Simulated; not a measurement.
Structures of equal composition on the (100) surface of rock-salt TaC: Mg on all Ta sites of the second plane; Mg on all Ta sites of the top plane. The slabs share one bottom face, and each structure is named by its start. These are constructed structures in small cells; real faces may alloy, dewet or reconstruct in larger ones, and not all known structures of the face are among them. Slabs of 12 atoms per 1x1 cell, Fermi-Dirac smearing of 0.1 eV. Bottom of the slabs: a bare face, its two planes held. Relaxed from the named starts with such symmetry as they have, on meshes of like density; energies extrapolated to zero smearing; no spin-orbit coupling, no U. Spin-polarised runs, if any, are marked in brackets, and their order is one that fits the cell; the others ran without spin.

Host crystal: rock-salt TaC, a metal or without a clear band gap (PBE).

These are PBE (plane waves to 420 eV, PAW) values and carry that method's errors.

### Question
Rank these by energy per 1x1 cell (lowest first), as PBE gives it.

### Answer
Mg on all Ta sites of the second plane (0.000 eV), Mg on all Ta sites of the top plane (0.330 eV)
